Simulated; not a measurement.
The parent structure is SnS2 in the CdI2 type structure (space group P-3m1, No. 164; a = 3.661 Å, c = 5.964 Å; layered, stacked along the Cartesian z axis). Axes: x lies along a and z along c of the hexagonal cell.

All numbers come from r2SCAN+rVV10 (PAW, without spin-orbit coupling).

Strains are applied to the cell and any free atomic positions relax; under biaxial strain the out-of-plane vector relaxes too.

One change was made to it. Results:

| quantity | base | after |
|---|---|---|
| gap character | indirect, Γ → L–M (33 % along) | indirect, k = (0, 0.100, 0.167) in the run's primitive reciprocal basis → L–M (17 % along) |
| band gap | 1.76 eV | 1.68 eV |
| shortest interatomic distance | 257.1 pm | 253.1 pm |

Q: What was done to the base?
A) isotropic strain −2.12 %
B) uniaxial strain ε_yy = −1.62 %
C) biaxial strain −4.10 %, plane normal [001], relaxed out of plane

A: C, biaxial strain −4.10 %, plane normal [001], relaxed out of plane. For comparison, the gap character in the other runs: uniaxial strain ε_yy = −1.62 % gives indirect, Γ–C (27 % along) → k = (0, -1/2, 1/3) in the run's primitive reciprocal basis; isotropic strain −2.12 % gives indirect, K–Γ (73 % along) → L–M (33 % along).

Whether these cells are dynamically stable was not tested. Labels are those of the standard path for the cell's own space group.
